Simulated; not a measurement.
**KNbO3: alloy series**

Base system: KNbO$_{3}$ in the cubic perovskite structure (space group Pm-3m, No. 221; a = 4.0264 Å).

The other end (x = 1) is KNbSe₃ in the cubic perovskite structure (space group Pm-3m, No. 221; a hypothetical phase, not in the database extracts checked): 26.90 Å³/atom, gap zero; this end may not be an ambient phase.

Se replaces a fraction x of O; each row is one arrangement (x, atoms in the cell, starting space group or random), fully relaxed.

The values are results of PBE (plane waves to 420 eV, PAW, no spin-orbit coupling), not measurements.

Notes on the quantities. mixing energy: to 0.01 eV only: unlike meshes or grids; against an end that may be hypothetical.

```csv
variant,density,mixing energy,band gap,shortest interatomic distance
base,4.58 g/cm³,–,1.53 eV,2.013 Å
"x(Se) = 0.167, 10 atoms, Pmmm",4.53 g/cm³,+0.24 eV/atom,0.34 eV,1.964 Å
"x(Se) = 0.167, 10 atoms, P4/mmm",4.52 g/cm³,+0.30 eV/atom,0.48 eV,1.996 Å
"x(Se) = 0.333, 10 atoms, Pmm2",4.10 g/cm³,+0.10 eV/atom,0.65 eV,1.839 Å
"x(Se) = 0.333, 10 atoms, Amm2",3.36 g/cm³,+0.09 eV/atom,1.12 eV,1.800 Å
"x(Se) = 0.5, 10 atoms, Pmm2",4.55 g/cm³,+0.24 eV/atom,zero,1.900 Å
"x(Se) = 0.5, 10 atoms, Cmmm",4.70 g/cm³,+0.08 eV/atom,zero,1.990 Å
"x(Se) = 0.667, 10 atoms, Imma",4.69 g/cm³,+0.10 eV/atom,zero,___
```

Q: Complete the table.

A: 
- x(Se) = 0.667, 10 atoms, Imma, shortest interatomic distance: 1.987 Å

These are small ordered cells, not random alloys; other orderings at the same x differ. Stability against distortions was not tested. No Hubbard U is applied, and correlation can decide whether such a compound is a metal. The final runs are not spin-polarised. Many cubic perovskites are stable only at high temperature; tilts and polar distortions were not tested. KNbSe3 has a high density of states at the Fermi level and may be magnetic at this level. Under x(Se) = 0.167, 10 atoms, Pmmm, x(Se) = 0.167, 10 atoms, P4/mmm and x(Se) = 0.333, 10 atoms, Pmm2 and more the cell changed shape so far that it is another structure. This is not the structure that KNbO3 has at room temperature and ambient pressure. A zero or small gap of K2Nb2Se3O3 can be the functional's error rather than a property of the material.

The program is a code for electronic structure.
